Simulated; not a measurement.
Worked example: zone-centre phonon calculation of TaOs3 (Pm-3m, 4 atoms in the cell).

Method: LDA (PW92), default PAW files made with PBE (plane waves).

```
TaOs3
1.0
    3.90322     0.00000     0.00000
    0.00000     3.90322     0.00000
    0.00000     0.00000     3.90322
Ta Os
1 3
Direct
  0.00000   0.00000   0.00000
  0.00000   0.50000   0.50000
  0.50000   0.00000   0.50000
  0.50000   0.50000   0.00000
```

Reference input (self-consistent single point, DFT, LDA (PW92), plane waves, default PAW files made with PBE): basis.ecutwfc = 420 eV; kpoints.mp_grid.grid = 9 9 9; hamiltonian.xc = lda; hamiltonian.pseudopotentials = {kind: paw} (the program's default PAW files); scf.occupations.method = gaussian; scf.occupations.width = 0.1 eV. This run's input differs from it in these lines:

Input:
```diff
@@ -11,3 +11,3 @@
 basis:
-  ecutwfc: 420.0 eV
+  ecutwfc: 210.0 eV
 kpoints:
@@ -23,6 +23,4 @@
     width: 0.1 eV
-output:
-  forces: true
-  eigenvalues: true
-  stress: true
+phonons:
+  method: dfpt
```

Log, with long lists cut:

```
SCF iter   1: F=—  HF=-43023.031287 eV  |F-HF|=—  |Δ(HF+E_count)|=         —  Δρ=8.01e-2  dr2=2.55e0  ethr=1.77e-3  ⟨swp⟩=4.3  Hψ=14614  notcnv=0
all-band conjugate gradients solve this SCF's bands
preconditioner: auto → Kerker (q_TF=auto, 2.740 Å⁻¹)
SCF iter   2: F=—  HF=-43022.230389 eV  |F-HF|=—  |Δ(HF+E_count)|=   8.01e-1  Δρ=4.24e-2  dr2=6.69e-1  ethr=1.77e-3  ⟨swp⟩=3.0  Hψ=9999  notcnv=0  defer=178
   [... lines left out ...]
SCF iter   6: F=—  HF=-43021.961668 eV  |F-HF|=—  |Δ(HF+E_count)|=   8.79e-7  Δρ=1.45e-5  dr2=2.09e-7  ethr=5.29e-9  ⟨swp⟩=2.0  Hψ=6156  notcnv=0  defer=178
SCF iter   7: F=—  HF=-43021.961668 eV  |F-HF|=—  |Δ(HF+E_count)|=   4.70e-8  Δρ=2.62e-6  dr2=5.46e-9  ethr=3.43e-10  ⟨swp⟩=2.0  Hψ=6136  notcnv=0  defer=178
SCF iter   8: F=—  HF=-43021.961668 eV  |F-HF|=—  |Δ(HF+E_count)|=   1.69e-9  Δρ=4.98e-7  dr2=1.26e-10  ethr=8.95e-12  ⟨swp⟩=2.0  Hψ=6182  notcnv=0  defer=178
SCF iter   9: F=-43021.961668 eV  HF=-43021.961668 eV  |F-HF|=0.00e0  |Δ(HF+E_count)|=  5.09e-11  Δρ=6.04e-8  dr2=1.26e-12  ethr=1.00e-12  ⟨swp⟩=9.5  Hψ=19516  notcnv=0
SCF 1 converged in 9 iterations: F = -43021.961668 eV  dr2 = 1.26e-12
DFPT response loops at Γ: preconditioner auto → Kerker (q_TF=auto, 2.740 Å⁻¹) (partly filled bands, converged f_vac=0.000) …
Free energy (F): -43021.961668 eV
Internal energy: -43021.936502 eV  (E = F + TS)
E sigma→0 (E₀):  -43021.949085 eV
Entropy (-TS):   -0.025166 eV (-6.292 meV/atom)
Fermi energy:    23.450852 eV
--- Phonons (Γ-DFPT): 3 representative perturbations + reference, on 125 of 729 k-points (Σ response iterations 9) ---
  k mesh reduced under 8 symmetry operations, with k and −k counted as one. Each operation leaves every solved displacement unchanged or reverses it
  ASR residual: 1.710e-4 → 0.000e0 eV/Å²; symmetrization residual: 2.744e-5 eV/Å²
  ASR residual per site (eV/Å²): 1.71e-4 2.54e-5 2.54e-5 2.54e-5
  Γ frequencies (cm⁻¹): 0.00 0.00 0.00 48.66 48.66 48.66 84.73 84.73 84.73 125.19 125.19 125.19
  non-analytic LO–TO correction: not included (Born effective charges unavailable; polar crystals: no LO–TO splitting at Γ)
```

The run converged in 9 iterations. 

Summary of the result:
| Quantity | Result |
|---|---|
| Free energy E − TS (on the zero of these files) | -43021.9617 eV |
| Fermi level (on the code's own zero) | 23.45 eV |
| Zone-centre frequencies (cm⁻¹; negative means imaginary) | 0, 0, 0, 49, 49, 49, 85, 85, 85, 125, 125, 125 |

The starting cell comes from a database of computed structures (which also holds hypothetical and non-ambient phases and stackings), without a prior relaxation at this level. Its lattice was rescaled by up to half a per cent. Spin polarisation is off. The cutoff of 210 eV is half the default of 420 eV, and the results are not converged with it: at 420 eV the free energy is -43038.54 eV. The frequencies show what this low cutoff gives and may be far from the converged LDA values, though the self-consistent cycle itself converged.

Cost on one core of a shared machine: roughly 40 s.
